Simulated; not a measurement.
## Surface energy of the Hf(0001) slab, the mean of its two faces: levels of theory

We look at the surface energy of the Hf(0001) slab, the mean of its two faces. Reaction: 9 Hf (hcp) → cell A.

A: a slab of Hf (hcp, P6₃/mmc) cut along (0001), 9 atoms, hexagonal cell of 3.20 Å (8.9 Å²), symmetry P-6m2, 20.1 Å thick under 16 Å of vacuum, in-plane vectors held at the crystal's; planes from bottom to top: Hf × 9; all atoms within 0.5 Å of the crystal's sites, so no reconstruction; spin state with PBE: run without spin.

Setting: static, neutral cells (PAW) whose structures rest at the PBE level. The program runs with its PAW set soft_1. Other levels take these structures. The lattices are those relaxed with PBE, so at other levels the solids can be strained, which can shift their values. A dispersion term (D3(BJ) with PBE, D4 with r2SCAN) is counted only where the name has it. Spin-orbit coupling is left out.

```
Level       value (J/m²)
----------  ------------
PBE                 1.73
PBE+D3(BJ)          2.16
LDA                 1.90
PBEsol               [?]
RPBE                1.63
r2SCAN+D4           2.02
```

Some entries are withheld; supply them.


- PBEsol, value (J/m²): 1.88

The levels span 0.53 J/m², from RPBE (1.63) to PBE+D3(BJ) (2.16).

Rough cost of one single point on cell A, against PBEsol's on the same shared machine and with each level's own mesh and cutoff: r2SCAN within a factor of 2.
